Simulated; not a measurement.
Consider WCl₆ (space group R-3, No. 148; a = 6.253 Å, c = 17.120 Å (hexagonal axes)).

Method: r2SCAN, PAW, 500 eV (scalar-relativistic without spin-orbit coupling).

Before the change:

```
Property                         Value
-----------------------------  -------
Shortest interatomic distance  2.294 Å
c/a ratio                        2.738
Band gap                       1.93 eV
```

Now apply this change: full substitution Cl → S; the structure is relaxed again.

Tabulated Pauling electronegativity and covalent radius: Cl 3.16, 1.02 Å; S 2.58, 1.05 Å.

Task: Predict the new shortest interatomic distance, c/a ratio and band gap.

Result: The shortest interatomic distance decreases by 0.250 Å, from 2.294 Å (W–Cl) to 2.044 Å (S–S: the sulfur atoms have bonded in pairs, while W–S is 2.375 Å); the c/a ratio decreases by 1.1164 to 1.621; the band gap goes from 1.93 eV to zero.

Spin-orbit coupling, missing from the scalar runs, can matter with W. Whether these cells are dynamically stable was not tested. As relaxed here, WS6 is a hypothetical phase, not in the database extracts checked. All final runs are without spin polarisation. WS6 changed shape or symmetry markedly on relaxing and may have left the parent's structure type. Gaps under 0.05 eV, about the width of the smearing, are given as zero. A zero or small gap of WS6 can be the functional's error rather than a property of the material.
